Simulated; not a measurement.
Surface energy of the (221) surface of fcc Au in its 1x1 cell, outermost plane spacing 0.69 Å in the ideal cut, worked from total energies, which count from the potentials' own zero.

Method: RPBE, at the PBE geometry (plane waves to 420 eV, PAW).

Set-up: 16 atoms, 10.4 Å thick at the start (thin: gaps and levels are the slab's own); mesh 13x5x1; 0.1 eV smearing; dipole correction on; single point; on the structure that PBE left under its start's symmetry; no spin, no spin-orbit, no U.

```tsv
quantity	value
slab, Au16	-210613.7748 eV
bulk cell, Au, on the slab's in-plane mesh	-13163.4741 eV
area of one face	25.924 Å²
```

Question: What surface energy follows, as the mean over the slab's two faces?

Answer: the slab holds N = 16 bulk cells, so E(slab) − N·E(bulk) = 1.811 eV. Divided by 2A = 51.85 Å² this is 34.9 meV/Å², and with 1 eV/Å² = 16.02 J/m², γ = 0.56 J/m².
